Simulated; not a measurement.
The parent structure is Li$_{2}$Se in the anti-fluorite structure (space group Fm-3m, No. 225; a = 6.006 Å).

Computed with an electronic-structure code, PBE, PAW, cutoff 420 eV, scalar-relativistic without spin-orbit coupling.

Base values:

- Smallest direct gap: 3.38 eV
- Hole mass: 0.36, 0.83, 0.83 mₑ (at Γ)

Modification: every lattice vector is shortened by 1.50 %, atoms relaxed at fixed cell.

What does the calculation give for the energy relative to the base, mean deformation potential ΔEg/Δln V of the fundamental gap (indirect, Γ to X), smallest direct gap and hole mass after the change?

The energy increases by 4.0 meV/atom; the mean deformation potential ΔEg/Δln V of the indirect Γ–X gap is +0.8 eV (this gap shrinks from 2.98 to 2.94 eV); the smallest direct gap goes up by 0.19 eV to 3.57 eV; the hole mass (degenerate bands, along [100]) becomes 0.36, 0.78, 0.78 mₑ (at Γ) (base: 0.36, 0.83, 0.83 mₑ (at Γ)).

The cells carry an imposed strain or load. Masses are band curvatures over ±0.01 Å⁻¹ around the edge. No phonon test of stability was made.
